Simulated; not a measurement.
hcp Ti: the defect N interstitial

All values below come from PBE, PAW (plane waves to 420 eV). Details: 48-site cell; 4×4×4 shifted k-points; start: void with 6Ti nearest; no Hubbard U; not converged in cell size; the relaxation kept the symmetry of the starting site; flagged in the runs: a host that isn't quite at rest in this cell.

Neighbours after relaxation, in Å: of the N atom: Ti 2.06, Ti 2.06, Ti 2.06, Ti 2.06, Ti 2.06, Ti 2.06.

Formation energies E_f are those of the neutral cell. Chemical conditions: impurity bounded by its compound with the host (Δμ(N) = -3.43 eV, bounded by rock-salt TiN; only phases computed here count, gases as isolated molecules at 0 K). Reference phases: N: N2 molecule in a box.

The name describes the start; the neighbours show where the atoms ended.

| charge | moment (μB) | largest move off a lattice site (Å) | E_f, impurity bounded by its compound with the host (eV) |
|---|---|---|---|
| 0 | not spin-polarised | 0.04 | -0.35 |

Only this one site and start is shown, so the energy isn't compared with that of N in other voids.

Flagged in the runs: a host that isn't quite at rest in this cell.
